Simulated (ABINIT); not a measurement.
```yaml
crystal:
  lattice:
    - [5.04969, 0.00000, 0.00000]
    - [0.00000, 5.04969, 0.00000]
    - [0.00000, 0.00000, 5.04969]
  atoms:
    - { symbol: Sr, position: [0.00000, 0.00000, 0.00000] }
    - { symbol: Bi, position: [0.50000, 0.50000, 0.00000] }
    - { symbol: Bi, position: [0.00000, 0.50000, 0.50000] }
    - { symbol: Bi, position: [0.50000, 0.00000, 0.50000] }
```

Computed with PBEsol, norm-conserving pseudopotentials (PseudoDojo nc-sr-04 PBEsol standard) (plane waves; ABINIT).

The set-up and first iterations of an ABINIT log for SrBi3 (Pm-3m, 4 atoms in the cell):

```
 DATASET    1 : space group Pm -3 m (#221); Bravais cP (primitive cubic)

 DATASET    2 : space group Pm -3 m (#221); Bravais cP (primitive cubic)

 -outvars: echo values of preprocessed input variables --------
            acell      1.0000000000E+00  1.0000000000E+00  1.0000000000E+00 Bohr
             ecut      3.40000000E+01 Hartree
           enunit           2
           getden1          0
           getden2          1
             iscf1          7
             iscf2         -2
              ixc     -116133
           jdtset        1    2
           kptopt1          1
           kptopt2         -5
         kptrlatt        5    0    0      0    5    0      0    0    5
          kptrlen1     4.77126934E+01
          kptrlen2     3.00000000E+01
            natom           4
            nband1         36
            nband2         40
           nbdbuf1          0
           nbdbuf2          2
           ndtset           2
   [... lines left out ...]
            typat      1  2  2  2
             xred      0.0000000000E+00  0.0000000000E+00  0.0000000000E+00
                       5.0000000000E-01  5.0000000000E-01  0.0000000000E+00
                       0.0000000000E+00  5.0000000000E-01  5.0000000000E-01
                       5.0000000000E-01  0.0000000000E+00  5.0000000000E-01
            znucl       38.00000   83.00000

== DATASET  1 ==================================================================

 Real(R)+Recip(G) space primitive vectors, cartesian coordinates (Bohr,Bohr^-1):
 R(1)=  9.5425387  0.0000000  0.0000000  G(1)=  0.1047939  0.0000000  0.0000000
 R(2)=  0.0000000  9.5425387  0.0000000  G(2)=  0.0000000  0.1047939  0.0000000
 R(3)=  0.0000000  0.0000000  9.5425387  G(3)=  0.0000000  0.0000000  0.1047939
 Unit cell volume ucvol=  8.6894399E+02 bohr^3
 Angles (23,13,12)=  9.00000000E+01  9.00000000E+01  9.00000000E+01 degrees

 getcut: wavevector=  0.0000  0.0000  0.0000  ngfft=  54  54  54
         ecut(hartree)=     34.000   => boxcut(ratio)=   2.15588

12 -116133 2 -1 1834                          pspcod,pspxc,lmax,lloc,mmax
     nproj     2     2     2     0

12 -116133 3 -1 1474                          pspcod,pspxc,lmax,lloc,mmax
     nproj     2     2     2     2

   7.79614916E+03                                ecore*ucvol(ha*bohr**3)

_setup2: Arith. and geom. avg. npw (full set) are    8227.304    8227.291
--- !BeginCycle
solver: {iscf: 7, nstep: 80, nline: 4, wfoptalg: 0, }
tolerances: {toldfe: 1.00E-09, }
...

     iter   Etot(hartree)      deltaE(h)  residm     vres2
 ETOT  1  -279.21096666660    -2.792E+02 1.378E-01 3.162E+01
 ETOT  2  -279.31296194837    -1.020E-01 4.066E-03 4.141E+00
 ETOT  3  -279.31343522187    -4.733E-04 1.189E-03 2.632E-01
 ETOT  4  -279.31349759265    -6.237E-05 7.088E-04 1.293E-02
```

Problem. How does the run end?

Solution. The run ended unconverged in one of its stages. The self-consistent ground state converges in 8 steps, but the non-self-consistent band-structure stage after it reaches its limit of 80 iterations with a largest residual of 1.396E-10, above the tolwfr of 1E-12 that was asked for. The ground-state energy stands; the bands miss the set threshold. The log goes on:

```
 ETOT  5  -279.31350004404    -2.451E-06 4.798E-04 8.402E-05
 ETOT  6  -279.31350005322    -9.181E-09 2.652E-04 3.520E-06
 ETOT  7  -279.31350005359    -3.674E-10 1.699E-04 5.703E-08
 ETOT  8  -279.31350005359    -4.889E-12 1.848E-04 4.614E-10
 At SCF step    8, etot is converged :
  for the second time, diff in etot=  4.889E-12 < toldfe=  1.000E-09

 Cartesian components of stress tensor (hartree/bohr^3)
  sigma(1 1)=  6.19374098E-05  sigma(3 2)=  0.00000000E+00
  sigma(2 2)=  6.19374098E-05  sigma(3 1)=  0.00000000E+00
  sigma(3 3)=  6.19374098E-05  sigma(2 1)=  0.00000000E+00

 ----iterations are completed or convergence reached----

 reduced coordinates (array xred) for    4 atoms
       0.000000000000      0.000000000000      0.000000000000
       0.500000000000      0.500000000000      0.000000000000
       0.000000000000      0.500000000000      0.500000000000
       0.500000000000      0.000000000000      0.500000000000
 cartesian forces (eV/Angstrom) at end:
    1     -0.00000000000000    -0.00000000000000    -0.00000000000000
    2     -0.00000000000000    -0.00000000000000    -0.00000000000000
    3     -0.00000000000000    -0.00000000000000    -0.00000000000000
   [... lines left out ...]
 Fermi (or HOMO) energy (hartree) =   0.22799   Average Vxc (hartree)=  -0.37850
 Fermi (or HOMO) energy (eV) =   6.20385   Average Vxc (eV)= -10.29964
total_energy        : -2.79313500053591E+02
-Cartesian components of stress tensor (GPa)         [Pressure= -1.8223E+00 GPa]
 Unit cell volume ucvol=  8.6894399E+02 bohr^3
   [... lines left out ...]

 scprqt:  WARNING -
  nstep=   80 was not enough non-SCF iterations to converge;
  maximum residual=  1.396E-10 exceeds tolwfr=  1.000E-12

 ----iterations are completed or convergence reached----

 reduced coordinates (array xred) for    4 atoms
       0.000000000000      0.000000000000      0.000000000000
       0.500000000000      0.500000000000      0.000000000000
       0.000000000000      0.500000000000      0.500000000000
       0.500000000000      0.000000000000      0.500000000000

 Calculation completed.
```

The starting cell comes from a database of computed structures (which also holds hypothetical and non-ambient phases and stackings), without a prior relaxation at this level. Its lattice was rescaled by a random factor within 2.5 % of one.

The run was DFT, PBEsol, plane waves, norm-conserving pseudopotentials (PseudoDojo nc-sr-04 PBEsol standard). Main settings of its input:

| key | value |
|---|---|
| pseudos | [Sr.upf, Bi.upf] |
| ecut | 68 Ry |
| occopt | 7 |
| tsmear | 0.00367493 Ha |
| ngkpt | 5 5 5 |
| nshiftk | 1 |
| shiftk | 0 0 0 |
| potentials | PseudoDojo nc-sr-04 PBEsol standard |
| nband | 36 |
| kptopt | 1 |
| nstep | 80 |
| toldfe1 | 1e-09 Ha |
